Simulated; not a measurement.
Consider MgS in the rock salt structure (space group Fm-3m, No. 225; a = 5.230 Å). Axes: x, y, z lie along the cube axes.

Method: PBE, without spin-orbit coupling.

Strains are applied to the cell and any free atomic positions relax; under biaxial strain the out-of-plane vector relaxes too.

One change was made to it. Results:

The smallest direct gap goes up by 0.113 eV, from 3.60 eV to 3.72 eV; the valence-band top at Γ (three highest levels, from the VBM) goes from 0.00, 0.00, 0.00 eV to 0.00, 0.00, -0.31 eV; the band gap falls by 0.06 eV, from 2.76 eV to 2.70 eV; the pressure (mean of the normal stresses, compression positive) goes from zero to 24.6 kbar.

**Question.** Which of these changes matches the shifts?
A. biaxial strain −2.08 %, plane normal [111], relaxed out of plane
B. biaxial strain −1.25 %, plane normal [111], relaxed out of plane
C. biaxial strain −0.83 %, plane normal [111], relaxed out of plane
D. biaxial strain −1.67 %, plane normal [111], relaxed out of plane

**Answer.** A, biaxial strain −2.08 %, plane normal [111], relaxed out of plane. For comparison, the valence-band top at Γ in the other runs: biaxial strain −1.67 %, plane normal [111], relaxed out of plane gives 0.00, 0.00, -0.24 eV; biaxial strain −0.83 %, plane normal [111], relaxed out of plane gives 0.00, 0.00, -0.12 eV; biaxial strain −1.25 %, plane normal [111], relaxed out of plane gives 0.00, 0.00, -0.18 eV.

Stability against distortions was not tested.
